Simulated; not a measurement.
```
CELL_PARAMETERS angstrom
     -5.55310     5.55077     5.55219
      5.55198    -5.55086     5.55116
      5.55455     5.55231    -5.55228
ATOMIC_POSITIONS crystal
  Zn 0.00932 0.26099 0.74889
  Zn 0.00110 0.49026 0.49134
  Zn 0.99965 0.74917 0.25915
  Zn 0.26142 0.00992 0.75050
  Zn 0.99989 0.00966 0.00991
  Zn 0.24964 0.25014 0.49911
  Zn 0.24079 0.49036 0.24084
  Zn 0.51058 0.75085 0.76018
  Zn 0.25874 0.74925 0.00888
  Zn 0.49028 0.99984 0.49029
  Zn 0.48865 0.23982 0.23925
  Zn 0.74057 0.50069 0.75059
  Zn 0.50097 0.49987 0.00108
  Zn 0.74988 0.75083 0.48965
  Zn 0.75040 0.99988 0.25143
  Zn 0.74884 0.24979 0.00853
  S  0.25404 0.49970 0.00154
  Se 0.25262 0.75004 0.75097
  S  0.24825 0.00241 0.49831
  S  0.50147 0.25288 0.00177
  S  0.24941 0.25048 0.25192
  S  0.49514 0.49695 0.75126
  Se 0.49598 0.74757 0.49692
  S  0.75104 0.00283 0.00667
  S  0.50183 0.00058 0.24888
  Se 0.74905 0.24905 0.75129
  Se 0.74663 0.49510 0.49419
  Se 0.00158 0.75243 0.00571
  S  0.74862 0.74992 0.24517
  Se 0.00362 0.00439 0.75161
  S  0.00118 0.24679 0.49583
  S  0.99881 0.49757 0.24832
```

The mixing enthalpy is taken against the end members in the zinc blende type, relaxed in the same cell and mesh.

Level of theory: PBE (plane waves to 420 eV, PAW). Scalar-relativistic, without spin–orbit coupling; PBE gaps are too small against experiment. Its k-point mesh 3×3×3, Fermi–Dirac width 0.01 eV.

### Question
Give the composition and order of this alloy cell, and its volume, bond lengths, mixing enthalpy and gap.

### Answer
A 32-atom cell of Zn(S,Se) started in the zinc blende structure, site fractions S 0.625, Se 0.375, short-range order -0.02 in the first shell of the mixed sites (0 is random, a negative value favours unlike neighbours), space group P1 at the end.
The volume per atom comes out as 21.39 Å³ and the S–Zn bonds comes out as 2.369 Å on average, from 2.345 to 2.387 (40). The Se–Zn bonds comes out as 2.466 Å on average, from 2.450 to 2.480 (24) and the mixing enthalpy per site of the mixed sublattice comes out as 15 meV. The departure of the mean lattice parameter from Vegard's line comes out as under 0.15 %, inside the noise of the relaxations. The PBE gap over the mesh and listed points off it comes out as 1.59 eV. The gap bowing from this cell (PBE) is 0.4 eV.
